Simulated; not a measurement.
# How far a parabola holds: energy against volume of cubic perovskite LaAlO3 (cubic high-temperature phase)

Cubic perovskite LaAlO3 (cubic high-temperature phase) was calculated with PBE (PAW). Numerical settings: plane-wave cutoff 520 eV, 10×10×10 k mesh, Fermi–Dirac smearing 0.01 eV, scalar-relativistic PAW data made under PBE. The cell has no free parameter but its volume, all volumes share cutoff and mesh, and the runs aren't spin-polarised. Energies are free energies at the run's smearing, counted from the lowest row; static lattice.

```csv
V (Å³/atom),E (meV/atom)
10.639,11.41
10.861,2.75
11.083,0.00
11.304,2.56
11.526,9.92
11.748,?
```

The 5 complete rows are fitted with a parabola, E against V. With u = V - 11.08, the rows have u = -0.44100, -0.21900, 0.00300, 0.22400, 0.44600. Least squares gives E = 0.001 - 1.701·u + 54.235·u². Residuals (row less fit): 0.111, -0.225, 0.004, 0.219, -0.111; standard error 0.248 (degrees of freedom: 2). The fitted curve has its minimum at V = 11.1, where E = -0.01. Its curvature is d²E/dV² = 2 × 54.235 meV/Å⁶, so B = V0·d²E/dV² × 0.1602 = 193 GPa.

Question: Estimate the missing E (V = 11.748); what did the run itself give?

Answer: u = 0.66800, so E = 0.001 - 1.701 × 0.66800 + 54.235 × 0.66800² = 23.066 meV/atom. The calculation gives 21.58 meV/atom, 1.486 meV/atom below the prediction (6.9 % of the range of E in the table). The row lies outside the fitted rows, so this is an extrapolation. From the scatter of the fitted rows alone, a prediction at this place has a standard error of 0.587 meV/atom, so the miss is 2.5 times that.

The residuals are curvature that a parabola lacks, not noise. A solid that stiffens under compression and softens on expansion lies above the parabola at the compressed end and under it at the expanded end, as this row does. A third-order Birch-Murnaghan fit to the whole scan has B0 = 192 GPa. Only scans are tabulated whose curvature falls smoothly with volume, and where the parabola meets the shown rows within 5 % of their range and misses the end by 0.1 meV or more.

Measured, for comparison: bulk modulus 215 ± 4 GPa (room temperature, not corrected to a static lattice, cubic phase above 14 GPa, extrapolated to zero pressure; as tabulated in Guennou et al. (2011), arXiv:1105.1276). Computed less measured: bulk modulus -11 %.

Note: the relaxation could not lower the start's symmetry, so the cell can be a saddle point above a distorted one.

Spin–orbit coupling is not included.
